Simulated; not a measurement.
Start of a relaxation of Co-slab on hBN (a run towards one local minimum of the spacing) (facing Co atop N, held by symmetry; layers strained to one cell; started ferromagnetic):

```yaml
crystal:
  lattice:
    - [2.50882, 0.00000, 0.00000]
    - [-1.25441, 2.17270, 0.00000]
    - [0.00000, 0.00000, 27.08500]
  atoms:
    - { symbol: B, position: [0.33333, 0.66667, 0.35075] }
    - { symbol: N, position: [0.66667, 0.33333, 0.35075] }
    - { symbol: Co, position: [0.66667, 0.33333, 0.42828], spin: 1.7 }
    - { symbol: Co, position: [0.00000, 0.00000, 0.50194], spin: 1.7 }
    - { symbol: Co, position: [0.66667, 0.33333, 0.57560], spin: 1.7 }
    - { symbol: Co, position: [0.00000, 0.00000, 0.64925], spin: 1.7 }
```

Method: PBE+D3(BJ) (plane waves to 420 eV, PAW). Spin–orbit coupling is left out. Its k-point mesh 21×21×1, Fermi–Dirac width 0.05 eV. A dipole correction is on.

Held fixed: the whole cell; x and y of atoms 5, 6 are held; free forces relaxed under 0.012 eV/Å.

Task: What does it relax into, and how much energy is released?

Result: The energy falls by 0.110 eV, and the end has space group P3m1, which the start had and the run cannot lower; the largest move of an atom within the cell is 0.125 Å (B1).

```yaml
crystal:
  lattice:
    - [2.50882, 0.00000, 0.00000]
    - [-1.25441, 2.17270, 0.00000]
    - [0.00000, 0.00000, 27.08500]
  atoms:
    - { symbol: B, position: [0.33333, 0.66667, 0.35537] }
    - { symbol: N, position: [0.66667, 0.33333, 0.35090] }
    - { symbol: Co, position: [0.66667, 0.33333, 0.42930], spin: 1.7 }
    - { symbol: Co, position: [0.00000, 0.00000, 0.50017], spin: 1.7 }
    - { symbol: Co, position: [0.66667, 0.33333, 0.57472], spin: 1.7 }
    - { symbol: Co, position: [0.00000, 0.00000, 0.64610], spin: 1.7 }
```
